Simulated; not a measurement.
A 128-atom cell of C on the Ga site + C on the N site + C on the N site in wurtzite GaN, charge +1, off equilibrium (a step of a relaxation). Calculation: PBE, PAW (plane waves to 420 eV). 2×2×2 Γ-centred k-points, no spin polarisation. The relaxation began from the geometry relaxed at the charge before, with small random moves.

```
128
Lattice="12.874 0.000 0.000 -6.437 11.149 0.000 0.000 0.000 10.486" Properties=species:S:1:pos:R:3 pbc="T T T"
Ga     0.002     1.858     5.248
Ga     1.617     0.927     2.637
N      0.004     1.855     1.989
N      1.618     0.930     4.615
Ga     0.018     1.857    10.499
Ga     1.620     0.921     7.867
N     -0.041     1.844     7.228
N      1.614     0.925     9.842
Ga    -1.607     4.644     5.250
Ga     0.002     3.716     2.630
N     -1.609     4.648     1.989
N     -0.001     3.714     4.605
Ga    -1.600     4.659    10.498
Ga    -0.015     3.707     7.874
N     -1.642     4.614     7.229
N     -0.004     3.713     9.848
Ga    -3.221     7.430     5.245
Ga    -1.606     6.510     2.638
N     -3.222     7.425     1.982
N     -1.603     6.508     4.615
Ga    -3.222     7.427    10.497
Ga    -1.610     6.512     7.866
N     -3.238     7.407     7.221
N     -1.609     6.509     9.842
Ga    -4.830    10.217     5.245
Ga    -3.223     9.287     2.631
N     -4.834    10.219     1.982
N     -3.226     9.285     4.598
Ga    -4.833    10.218    10.496
Ga    -3.256     9.268     7.874
N     -4.858    10.213     7.221
N     -3.237     9.278     9.851
Ga     3.255     1.844     5.248
Ga     4.853     0.930     2.612
N      3.227     1.852     1.985
N      4.875     0.937     4.600
Ga     3.226     1.845    10.496
Ga     4.906     0.846     7.892
N      3.274     1.833     7.231
N      4.823     0.905     9.858
Ga     1.608     4.643     5.247
Ga     3.214     3.706     2.628
N      1.611     4.644     1.979
N      3.214     3.708     4.602
Ga     1.605     4.640    10.493
Ga     3.203     3.682     7.874
N      1.602     4.639     7.228
N      3.213     3.706     9.845
Ga     0.009     7.465     5.249
Ga     1.601     6.502     2.626
N      0.000     7.441     1.984
N      1.602     6.501     4.601
Ga    -0.006     7.440    10.498
Ga     1.574     6.505     7.873
N      0.008     7.489     7.230
N      1.599     6.502     9.845
Ga    -1.608    10.217     5.241
Ga     0.017     9.311     2.614
N     -1.614    10.215     1.992
N      0.032     9.322     4.600
Ga    -1.629    10.205    10.514
Ga    -0.026     9.395     7.888
N     -1.695    10.166     7.212
N     -0.022     9.293     9.855
Ga     6.542     1.799     5.261
Ga     8.066     0.939     2.525
N      6.457     1.850     1.875
N      8.092     0.955     4.438
Ga     6.455     1.833    10.378
C      8.187     1.005     7.953
C      6.862     1.202     7.230
N      8.123     0.973     9.526
Ga     4.828     4.625     5.213
Ga     6.441     3.684     2.610
N      4.834     4.636     1.980
N      6.441     3.677     4.604
Ga     4.803     4.636    10.501
Ga     6.441     3.874     7.910
N      4.817     4.617     7.203
N      6.436     3.712     9.818
Ga     3.201     7.443     5.213
Ga     4.825     6.501     2.623
N      3.215     7.440     1.980
N      4.819     6.497     4.601
Ga     3.200     7.415    10.501
Ga     4.818     6.499     7.868
N      3.189     7.438     7.203
N      4.815     6.495     9.838
Ga     1.611    10.340     5.261
Ga     3.192     9.310     2.609
N      1.612    10.240     1.873
N      3.187     9.310     4.602
Ga     1.595    10.247    10.376
Ga     3.354     9.217     7.912
C      1.259    10.901     7.232
N      3.217     9.290     9.820
Ga     9.603     1.827     5.263
Ga    11.258     0.940     2.623
N      9.671     1.866     1.900
N     11.246     0.942     4.623
Ga     9.691     1.877    10.424
Ga    11.224     0.905     7.886
N      9.425     1.724     7.379
N     11.287     0.920     9.842
Ga     8.041     4.635     5.215
Ga     9.662     3.703     2.621
N      8.045     4.636     1.987
N      9.658     3.691     4.621
Ga     8.059     4.648    10.508
Ga     9.615     3.686     7.889
N      8.036     4.627     7.199
N      9.660     3.739     9.843
Ga     6.430     7.428     5.238
Ga     8.044     6.502     2.625
N      6.433     7.429     1.977
N      8.040     6.495     4.599
Ga     6.429     7.427    10.494
Ga     8.044     6.509     7.872
N      6.421     7.422     7.221
N      8.034     6.493     9.844
Ga     4.816    10.217     5.212
Ga     6.436     9.288     2.625
N      4.821    10.223     1.988
N      6.428     9.287     4.599
Ga     4.836    10.227    10.510
Ga     6.441     9.284     7.872
N      4.806    10.218     7.198
N      6.423     9.285     9.844
```

**Question.** Which atoms (counted from 1) feel the largest forces, and how much energy is released by the end of this relaxation?

**Answer.** 
```json
[
 {"atom": "C71", "Fx": "-0.36", "Fy": "0.18", "Fz": "-0.13", "size (eV/Å)": "0.42"},
 {"atom": "C95", "Fx": "0.05", "Fy": "-0.30", "Fz": "-0.15", "size (eV/Å)": "0.34"},
 {"atom": "N103", "Fx": "0.19", "Fy": "0.06", "Fz": "-0.06", "size (eV/Å)": "0.21"}
]
```
Relaxation lowers the energy by 0.012 eV.
